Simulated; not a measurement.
# N vacancy + Al on the Ta site (V_N+Al_Ta) in epsilon TaN

Method: PBE, PAW (plane waves to 420 eV). Set-up: 72-site cell; 4×4×4 Γ-centred k-points; start: the N site; Ta(1) 2.05 Å away; no spin–orbit coupling; energies good to tenths of an eV; the relaxation kept the symmetry of the starting site; relaxed from one start, so a lower configuration may exist; flagged in the runs: a host that isn't quite at rest in this cell.

Neighbours after relaxation, in Å: of the emptied site: Al 2.09, Ta 2.18, Ta 2.18, Ta 2.18, Ta 2.18; of the Al atom: N 1.96, N 1.96, Ta 2.93, Ta 2.93, N 3.14, N 3.14, N 3.16.

Formation energies E_f are those of the neutral cell. Chemical conditions: N-richest allowed (Δμ(N) = -0.67 eV, Δμ(Ta) = -1.66 eV, Δμ(Al) = -2.07 eV, bounded by Ta3N5 (Cmcm), wurtzite AlN; only phases computed here count, gases as isolated molecules at 0 K); Ta-richest allowed (Δμ(N) = -1.91 eV, Δμ(Ta) = -0.41 eV, Δμ(Al) = -0.82 eV, bounded by Ta2N (P-31m), wurtzite AlN; only phases computed here count, gases as isolated molecules at 0 K). Reference phases: Al: fcc Al, N: N2 molecule in a box, Ta: bcc Ta.

The name describes the start; the neighbours show where the atoms ended.

| charge | moment (μB) | point group | largest move off a lattice site (Å) | E_f, N-richest allowed (eV) | E_f, Ta-richest allowed (eV) |
|---|---|---|---|---|---|
| 0 | not spin-polarised | C2v | 0.08 | 3.60 | 2.35 |

Point groups are those of the whole cell at tolerances of 0.03 and 0.1 Å ("near" where only the looser one holds); none is given for unsettled states.

Flagged in the runs: a host that isn't quite at rest in this cell.

All states together cost very roughly 90 core-minutes.
